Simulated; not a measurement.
## Energy of GeS (space group No. 187) less that of GeS (space group No. 62), by level of theory

The No. 187 cell is a hypothetical one of the tungsten carbide type; No. 62 is the layered structure of real GeS. No measured value is used here.

```tsv
level (code)	value (meV/atom)
PBE	240
PBEsol	…
PBE-D3(BJ)	245
```

Some entries are withheld; supply them.


- PBEsol, value (meV/atom): 213

PBE-D3(BJ): a distance lies near a switch of the dispersion term, which can move the cell. Each level is taken at its own relaxed cell. The program's density-functional and Hartree–Fock values are scalar-relativistic unless marked +SOC, with PAW data made under PBE.
